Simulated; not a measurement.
Take CaSe in the rock salt structure (space group Fm-3m, No. 225) as the base.

```xyz
2
Lattice="0.0000 2.9790 2.9790 2.9790 0.0000 2.9790 2.9790 2.9790 0.0000" Properties=species:S:1:pos:R:3 pbc="T T T"
Ca     0.0000     0.0000     0.0000
Se     2.9790     2.9790     2.9790
```

Cartesian axes are those of the cell as printed.

Computed with PBE, no spin-orbit coupling.

Before the change:

| Quantity | Value |
|---|---|
| Valence-band top at Γ | 0.00, 0.00, 0.00 eV |
| Pressure | 0.00 GPa |
| Valley order | X along ⟨100⟩ 2.08 eV; Γ 3.23 eV |

Perturbation: compressive biaxial strain of 1.50 % in the plane normal to [001], as in epitaxy on a mismatched substrate; the out-of-plane cell vector and the atoms relax.

### Question
What happens to the valence-band top at Γ, pressure, ratio −ε⊥/ε∥ and valley order?

### Answer
The valence-band top at Γ (three highest levels, from the VBM) changes from 0.00, 0.00, 0.00 eV to 0.00, 0.00, -0.01 eV; the pressure (mean of the normal stresses, compression positive) goes from zero to 1.29 GPa; the ratio −ε⊥/ε∥ is 0.39; the valley order (the lowest conduction-band minima on the path, energy above the VBM, named in the base's zone) goes from X along ⟨100⟩ 2.08 eV; Γ 3.23 eV to X along [100] 2.02 eV; X along [001] 2.03 eV; Γ 3.34 eV.

The levels and masses belong to the bands next to the band gap. Stability against distortions was not tested.
